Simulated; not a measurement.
Related cells compared by their work function (top / bottom face where they differ).

Cell A: a slab of Pt (fcc, Fm-3m) cut along (111), 46 atoms, hexagonal cell of 8.43 Å (61.5 Å²), symmetry P3m1 within 0.02 Å, 10.7 Å thick under 16 Å of vacuum, in-plane vectors held at the crystal's; planes from bottom to top: Pt9 × 5 | S; added, foreign or displaced atoms, above the top plane: S bound to 3 Pt at 2.27 Å; spin state with PBE: run without spin, k-point mesh 5×5×1.
```xyz
46
Lattice="8.4259 0.0000 0.0000 4.2129 7.2970 0.0000 0.0000 0.0000 27.0627" Properties=species:S:1:pos:R:3 pbc="T T T"
Pt     8.4253     1.6219     7.9976
Pt     2.8092     1.6219     7.9976
Pt     5.6173     1.6225     8.0038
Pt     9.8302     4.0575     7.9989
Pt     4.2137     4.0535     8.0038
Pt     7.0208     4.0535     8.0038
Pt    11.2314     6.4845     7.9989
Pt     5.6173     6.4856     7.9976
Pt     8.4290     6.4845     7.9989
Pt    -0.0019    -0.0011    10.3004
Pt     2.8106    -0.0011    10.3004
Pt     5.6173     0.0017    10.3125
Pt     1.4043     2.4346    10.3004
Pt     4.2139     2.4329    10.3191
Pt     7.0206     2.4329    10.3191
Pt     2.8101     4.8639    10.3125
Pt     5.6173     4.8636    10.3191
Pt     8.4245     4.8639    10.3125
Pt     1.4043     0.8108    12.5660
Pt     4.2074     0.8128    12.5894
Pt     7.0271     0.8128    12.5894
Pt     2.8077     3.2373    12.5894
Pt     5.6173     3.2431    12.5994
Pt     8.4269     3.2373    12.5894
Pt     4.2175     5.6792    12.5894
Pt     7.0170     5.6792    12.5894
Pt     9.8302     5.6755    12.5751
Pt     8.4196     1.6252    14.8905
Pt     2.8149     1.6252    14.8905
Pt     5.6173     1.6271    14.8761
Pt     9.8302     4.0498    14.8480
Pt     4.2178     4.0511    14.8761
Pt     7.0168     4.0511    14.8761
Pt    11.2381     6.4883    14.8480
Pt     5.6173     6.4790    14.8905
Pt     8.4223     6.4883    14.8480
Pt    -0.0002    -0.0001    17.1960
Pt     2.8088    -0.0001    17.1960
Pt     5.6173    -0.0374    17.1604
Pt     1.4043     2.4326    17.1960
Pt     4.1305     2.3848    17.2453
Pt     7.1040     2.3848    17.2453
Pt     2.7762     4.8834    17.1604
Pt     5.6173     4.9599    17.2453
Pt     8.4583     4.8834    17.1604
S      5.6173     3.2431    18.7313
```

Cell B: a slab of Pt (fcc, Fm-3m) cut along (111), 21 atoms, hexagonal cell of 5.62 Å (27.3 Å²), symmetry P3m1 within 0.02 Å, 10.8 Å thick under 16 Å of vacuum, in-plane vectors held at the crystal's; planes from bottom to top: Pt4 × 5 | S; added, foreign or displaced atoms, above the top plane: S bound to 3 Pt at 2.28 Å; spin state with PBE: run without spin, k-point mesh 10×10×1.
```
Pt20S
1.0
    5.61726     0.00000     0.00000
    2.80863     4.86469     0.00000
    0.00000     0.00000    27.06268
Pt S
20 1
Direct
  0.83243   0.33243   0.29547
  0.33515   0.33243   0.29547
  0.83243   0.83515   0.29547
  0.33333   0.83333   0.29581
  0.99977   0.00012   0.38126
  0.50012   0.00012   0.38126
  0.00000   0.50000   0.37975
  0.50012   0.49977   0.38126
  0.16720   0.16560   0.46506
  0.66667   0.16667   0.46539
  0.16720   0.66720   0.46506
  0.66560   0.66720   0.46506
  0.83299   0.33299   0.54896
  0.33402   0.33299   0.54896
  0.83299   0.83402   0.54896
  0.33333   0.83333   0.55291
  0.01092   0.99454   0.63762
  0.49454   0.99454   0.63762
  0.00000   0.50000   0.63257
  0.49454   0.51092   0.63762
  0.66667   0.16667   0.69454
```

Cell C: a slab of Pt (fcc, Fm-3m) cut along (111), 6 atoms, hexagonal cell of 2.81 Å (6.8 Å²), symmetry P3m1 within 0.02 Å, 11.1 Å thick under 16 Å of vacuum, in-plane vectors held at the crystal's; planes from bottom to top: Pt × 5 | S; added, foreign or displaced atoms, above the top plane: S bound to 3 Pt at 2.46 Å; spin state with PBE: run without spin, k-point mesh 19×19×1.
```
Pt5S
1.0
    2.80863     0.00000     0.00000
    1.40432     2.43235     0.00000
    0.00000     0.00000    27.06268
Pt S
5 1
Direct
  0.66667   0.66667   0.29506
  0.00000   0.00000   0.38044
  0.33333   0.33333   0.46483
  0.66667   0.66667   0.54994
  0.00000   0.00000   0.63561
  0.33333   0.33333   0.70394
```

Plane-wave PAW calculations with the program, its default PAW set, cutoff 420 eV, 500 eV for r2SCAN. The structures are at rest with PBE, within the held lattices; other levels are single points on them. Neutral cells; Fermi-Dirac smearing of at most 0.10 eV in the solids, energies taken to zero width. The lattices are those relaxed with PBE, so at other levels the solids can be strained, which adds to the spread. Larger cells are relaxed from a start prepared with the learned potential CHGNet, on a coarser mesh till forces fall under 0.03 eV/Å, which some starts already meet. No structure search was made; lower ones may exist. The runs are scalar-relativistic, without spin-orbit coupling. Values are for these cell sizes. A dispersion term ran beside these levels; it doesn't touch the electrons. Vacuum level less Fermi level; the slabs are metallic.

Problem. Give the work function (top / bottom face where they differ) (eV) at the level PBE, cell by cell.

Solution. 
```
system          PBE
------  -----------
A       5.44 / 5.69
B       5.13 / 5.70
C       4.57 / 5.68
```

With PBE the top face's value is lowest for C and highest for A.

Problem. And at the other levels?

Solution. 
| cell | r2SCAN |
|---|---|
| A | 5.54 / 5.75 |
| B | 5.26 / 5.77 |
| C | 4.66 / 5.75 |

With r2SCAN the top face's value is lowest for C and highest for A.
